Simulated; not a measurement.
Start of a relaxation of (AlAs)2/(InAs)16 zinc blende (111) superlattice on InAs:

```xyz
36
Lattice="4.3750 0.0000 0.0000 -2.1875 3.7889 0.0000 0.0000 0.0000 63.3831" Properties=species:S:1:pos:R:3 pbc="T T T"
Al     0.0000     0.0000     0.0000
As     0.0000     0.0000     2.3402
Al     0.0000     2.5259     3.1202
As     0.0000     2.5259     5.4604
In     2.1875     1.2630     6.3533
As     2.1875     1.2630     9.0318
In     0.0000     0.0000     9.9247
As     0.0000     0.0000    12.6032
In     0.0000     2.5259    13.4961
As     0.0000     2.5259    16.1746
In     2.1875     1.2630    17.0675
As     2.1875     1.2630    19.7461
In     0.0000     0.0000    20.6389
As     0.0000     0.0000    23.3175
In     0.0000     2.5259    24.2103
As     0.0000     2.5259    26.8889
In     2.1875     1.2630    27.7817
As     2.1875     1.2630    30.4603
In     0.0000     0.0000    31.3532
As     0.0000     0.0000    34.0317
In     0.0000     2.5259    34.9246
As     0.0000     2.5259    37.6031
In     2.1875     1.2630    38.4960
As     2.1875     1.2630    41.1746
In     0.0000     0.0000    42.0674
As     0.0000     0.0000    44.7460
In     0.0000     2.5259    45.6388
As     0.0000     2.5259    48.3174
In     2.1875     1.2630    49.2103
As     2.1875     1.2630    51.8888
In     0.0000     0.0000    52.7817
As     0.0000     0.0000    55.4602
In     0.0000     2.5259    56.3531
As     0.0000     2.5259    59.0316
In     2.1875     1.2630    59.9245
As     2.1875     1.2630    62.6031
```

Computed with PBE (plane waves to 420 eV, PAW). Spin–orbit coupling is left out. Its k-point mesh 9×9×1, Fermi–Dirac width 0.01 eV.

Held fixed: cell quantities a, b, angles; free forces relaxed under 0.02 eV/Å.

Problem. What does it relax into, and how much energy is released?

Solution. The energy falls by 0.170 eV, and the end has space group P3m1, which the start had and the run cannot lower.

```xyz
36
Lattice="4.3750 0.0000 0.0000 -2.1875 3.7889 0.0000 0.0000 0.0000 63.5159" Properties=species:S:1:pos:R:3 pbc="T T T"
Al     0.0000     0.0000    -0.1222
As     0.0000     0.0000     2.3668
Al     0.0000     2.5259     3.0699
As     0.0000     2.5259     5.5436
In     2.1875     1.2630     6.4346
As     2.1875     1.2630     9.1076
In     0.0000     0.0000     9.9980
As     0.0000     0.0000    12.6736
In     0.0000     2.5259    13.5651
As     0.0000     2.5259    16.2421
In     2.1875     1.2630    17.1342
As     2.1875     1.2630    19.8122
In     0.0000     0.0000    20.7049
As     0.0000     0.0000    23.3836
In     0.0000     2.5259    24.2769
As     0.0000     2.5259    26.9562
In     2.1875     1.2630    27.8500
As     2.1875     1.2630    30.5297
In     0.0000     0.0000    31.4239
As     0.0000     0.0000    34.1038
In     0.0000     2.5259    34.9984
As     0.0000     2.5259    37.6782
In     2.1875     1.2630    38.5730
As     2.1875     1.2630    41.2524
In     0.0000     0.0000    42.1473
As     0.0000     0.0000    44.8260
In     0.0000     2.5259    45.7209
As     0.0000     2.5259    48.3986
In     2.1875     1.2630    49.2932
As     2.1875     1.2630    51.9697
In     0.0000     0.0000    52.8640
As     0.0000     0.0000    55.5395
In     0.0000     2.5259    56.4332
As     0.0000     2.5259    59.1072
In     2.1875     1.2630    60.0043
As     2.1875     1.2630    62.6948
```
